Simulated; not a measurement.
## Hypothetical P6_3/mmc SnSe2: stacking variants

The reference is SnSe2 in the 2H-MoS2 type structure (space group P6_3/mmc, No. 194; a = 3.8332 Å, c = 11.5051 Å; a hypothetical phase, not in the database extracts checked; layered, stacked along the Cartesian z axis).

Each stacking is fully relaxed; a/√3 is a third of the long diagonal of a hexagonal layer's cell, and shifts in brackets are in units of the in-plane vectors.

Calculations: PBE-D3(BJ) (PAW; 420 eV plane waves; spin-orbit coupling left out), earlier PAW set.

Notes on the quantities. energy relative to the base: σ→0; to 0.01 eV only: unlike meshes or grids.

| variant | energy relative to the base | volume per atom |
|---|---|---|
| base | 0.00 eV/atom | 24.40 Å³ |
| two layers a cell, second shifted by a/√3 one way, start P-6m2 | 0.00 eV/atom | 24.28 Å³ |
| two layers a cell, second turned by 180° and shifted by a/√3 one way, start P6_3/mmc | 0.00 eV/atom | 28.65 Å³ |
| two layers a cell, second turned by 180° and shifted by a/√3 the other way, start P6_3/mmc | -0.02 eV/atom | 24.15 Å³ |
| one layer a cell, next layer shifted by a/√3 one way, start R3m | 0.00 eV/atom | 24.25 Å³ |
| one layer a cell, next layer not shifted, start P-6m2 | -0.05 eV/atom | 28.92 Å³ |

In the two variants with 28.65 and 28.92 Å³ per atom, Se atoms of neighbouring layers lie directly on top of each other and formed Se–Se bonds during the relaxation. These two are no longer stacks of separate layers, so their energies and volumes don't show the effect of stacking alone.

No phonon test of stability was made. The final runs are not spin-polarised.
